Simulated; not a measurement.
Start from CaTiO$_{3}$ in the cubic perovskite structure (space group Pm-3m, No. 221; a = 3.852 Å; a model cell). Axes: x, y, z lie along the cube axes.

Calculations: r2SCAN/PAW, scalar-relativistic without spin-orbit coupling.

For the base:

| Property | Result |
|---|---|
| Pressure | 0.00 GPa |
| Band gap | 2.33 eV |
| Smallest direct gap | 2.80 eV |

Perturbation: uniaxial strain ε_xx = +0.82 %, all other strain components held at zero, atoms relaxed at fixed cell.

**Question.** What happens to the pressure, band gap and smallest direct gap?

**Answer.** The pressure (mean of the normal stresses, compression positive) goes from zero to -1.54 GPa; the band gap decreases by 0.04 eV, from 2.33 eV to 2.29 eV; the smallest direct gap decreases by 0.02 eV to 2.78 eV.

Whether these cells are dynamically stable was not tested. All final runs are without spin polarisation. Many cubic perovskites are stable only at high temperature; tilts and polar distortions were not tested.
